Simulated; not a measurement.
The starting structures come from a database of crystals and need not be the phases stable at ambient conditions.

 Where the default PAW files enter, the runs use the earlier of the program's two default sets.

# Evanescent states of KNaLaNbO$_{5}$ (P4/nmm, not sure to be the ambient phase, 18 atoms a cell, 16.0 Å³ an atom, -4 GPa at this level) along the normal of (001)

Level of theory: r2SCAN (plane waves, PAW).

The gap is the functional's own. No spin-orbit coupling. Mid-gap values are interpolated on the energy grid.

Energies count from the valence-band top; κ is the least over a 6×6 mesh across the current.

| E (eV) | κ (1/Å) | where |
|---|---|---|
| 0.10 | 0.497 | Γ |
| 0.28 | 0.533 | off Γ |
| 0.47 | 0.556 | off Γ |
| 0.67 | 0.575 | off Γ |
| 0.85 | 0.591 | off Γ |
| 1.04 | ___ | off Γ |
| 1.24 | ___ | off Γ |
| 1.43 | ___ | off Γ |
| 1.61 | ___ | off Γ |
| 1.80 | ___ | off Γ |
| 2.00 | ___ | off Γ |
| 2.19 | ___ | off Γ |
| 2.38 | ___ | off Γ |
| 2.56 | ___ | off Γ |
| 2.75 | ___ | off Γ |
| 2.94 | ___ | off Γ |
| 3.13 | 0.531 | off Γ |
| 3.33 | 0.505 | off Γ |
| 3.52 | 0.474 | Γ |
| 3.71 | 0.340 | Γ |
| 3.90 | 0.212 | Γ |

Q: What belongs in the gaps?

A: 
- 1.04, κ (1/Å): 0.605
- 1.24, κ (1/Å): 0.617
- 1.43, κ (1/Å): 0.626
- 1.61, κ (1/Å): 0.635
- 1.80, κ (1/Å): 0.631
- 2.00, κ (1/Å): 0.623
- 2.19, κ (1/Å): 0.614
- 2.38, κ (1/Å): 0.603
- 2.56, κ (1/Å): 0.589
- 2.75, κ (1/Å): 0.573
- 2.94, κ (1/Å): 0.553
